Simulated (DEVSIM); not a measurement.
System: Ti/ZrO2/n-GaSb capacitor, at 300 K.

Layer 1 from the left is ZrO2, thickness (nm) 25.0. Layer 2 from the left is GaSb, thickness (nm) 3300, Nd (cm⁻³) 3.3e16.

Metal gate on the left, work function 4.33 eV. Fixed charge at the semiconductor interface -3e11 cm⁻² (in units of +e); no interface traps.

Constants are typed, rounded textbook-type inputs, not results; the design itself was drawn at random and stands for no fabricated device. Values at 300 K.

ZrO2: gap (eV) 5.7, affinity (eV) 2.6, permittivity 25. GaSb: gap (eV) 0.726, affinity (eV) 4.06, permittivity 15.7, Nc (cm⁻³) 2.1e17, Nv (cm⁻³) 1.8e19.

Simulated with DEVSIM: 1D Poisson equation in equilibrium, Boltzmann statistics, complete ionisation; no quantum confinement or tunnelling. Metal contacts follow the ideal Schottky-Mott rule: no Fermi-level pinning, no interface dipoles.

**Question.** What does the simulation give for the minimum of the low-frequency capacitance, the threshold voltage (band bending 2φF), the flat-band voltage?

**Answer.** minimum of the low-frequency capacitance 0.0891 μF/cm²; threshold voltage (band bending 2φF) -0.34 V; flat-band voltage 0.28 V.
